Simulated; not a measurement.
For Si (model structure, started from the beta-W type, Pm-3n, No. 223, 8 atoms in the cell), LDA (plane waves, PAW) gives:

```
Item                                   Value
------------------------------  ------------
equilibrium lattice constant a       4.851 Å
bulk modulus B0                     90.6 GPa
cohesive energy                 4.78 eV/atom
```

What does r²SCAN (plane waves, PAW) give for the same quantities?


- lattice constant a: 4.844 Å (drops by 0.1 %)
- bulk modulus: 82.8 GPa (shrinks by 8.6 %)
- cohesive energy: 3.86 eV/atom (shrinks by 0.92 eV/atom)

Changes are worked out from the printed values.

Unless a cell is named, each level is at its own relaxed cell (LDA 14.27, r²SCAN 14.21 Å³/atom).

Caveats: the bulk modulus is −V dP/dV from two relaxed cells at ±2 % in volume (LDA, r²SCAN). The program's density-functional and Hartree–Fock values are scalar-relativistic unless marked +SOC, with PAW data made under PBE.

A model structure was made by putting elements into a prototype or built by hand; it is no filed structure, need not be a known phase, and can be a saddle point held by its symmetry.

The program is a code for electronic structure.
